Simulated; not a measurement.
fluorite-type CoSi2 (1 1 0) on tetragonal HfO2 (1 0 0) (film strained to the substrate, started from cuts of the bulks and a machine-learned relaxation; slabs Hf8O16 and Co6Si12, which can lie off the formulas)

A periodic stack without vacuum, fluorite-type CoSi2 (1 1 0) on tetragonal HfO2 (1 0 0) (film strained to the substrate, started from cuts of the bulks and a machine-learned relaxation; slabs Hf8O16 and Co6Si12, which can lie off the formulas): substrate slab Hf8O16, film Co6Si12, surface cells [[0, 1], [-1, 0]] and [[1, 0], [0, 1]], film strained by -4.9 and -1.8 %, outermost planes HfO/HfO and CoSi/CoSi as cut, which need not be the usual terminations and can put a slab off its formula.

The start was prepared with a machine-learned potential, and the result is one local minimum, with the in-plane cell held and forces under 0.04 eV/Å; the film can end far from its bulk form.

Method: PBE (plane waves to 420 eV, PAW). Spin–orbit coupling is left out; the runs are not spin-polarised; PBE gaps are too small against experiment. Its k-point mesh 5×7×1, Fermi–Dirac width 0.05 eV.

* **interface area**: 19.0 Å²
* **period**: 27.73 Å
* **heights between the nearest atoms of the two slabs at the two interfaces**: 2.09 and 2.08 Å
* **Co–Hf contacts across the interfaces within 1.22 times the sum of covalent radii**: 4, mean 3.43 Å
* **Hf–Si contacts across the interfaces within 1.22 times the sum of covalent radii**: 2, mean 2.88 Å
* **Co–O contacts across the interfaces within 1.22 times the sum of covalent radii**: 2, mean 2.09 Å

```
CELL_PARAMETERS angstrom
      5.26219    -0.00020     0.27086
     -0.00010     3.60435     0.01968
      0.99351    -0.14816    27.81602
ATOMIC_POSITIONS crystal
  Hf 0.33628 0.57677 0.05232
  Hf 0.81981 0.07661 0.09685
  O  0.10058 0.07669 0.03603
  O  0.56514 0.07675 0.04691
  O  0.03374 0.57664 0.10300
  O  0.55108 0.57670 0.11195
  Hf 0.43997 0.57635 0.18735
  Hf 0.93964 0.07640 0.23357
  O  0.24920 0.07640 0.18007
  O  0.73362 0.07651 0.17413
  O  0.13120 0.57635 0.24107
  O  0.64899 0.57639 0.24589
  Hf 0.53133 0.57607 0.32171
  Hf 0.03082 0.07615 0.36807
  O  0.33939 0.07617 0.31431
  O  0.82240 0.07639 0.30940
  O  0.22212 0.57611 0.37533
  O  0.73927 0.57619 0.38072
  Hf 0.63060 0.57594 0.45753
  Hf 0.12763 0.07569 0.50167
  O  0.43346 0.07594 0.44902
  O  0.91509 0.07622 0.44400
  O  0.32060 0.57580 0.50894
  O  0.84378 0.57660 0.51630
  Co 0.25351 0.07712 0.67423
  Co 0.78714 0.57709 0.59172
  Co 0.19338 0.07711 0.81473
  Co 0.72836 0.57720 0.73849
  Co 0.11700 0.07695 0.96114
  Co 0.65904 0.57709 0.87896
  Si 0.52122 0.57704 0.66809
  Si 0.51262 0.07712 0.60245
  Si 0.05040 0.07710 0.60515
  Si 0.99221 0.57717 0.66816
  Si 0.45575 0.57706 0.80955
  Si 0.46384 0.07723 0.74272
  Si 0.98614 0.07713 0.74365
  Si 0.93269 0.57717 0.81051
  Si 0.39444 0.57698 0.94838
  Si 0.39224 0.07712 0.88517
  Si 0.92122 0.07702 0.88501
  Si 0.85264 0.57703 0.95065
```
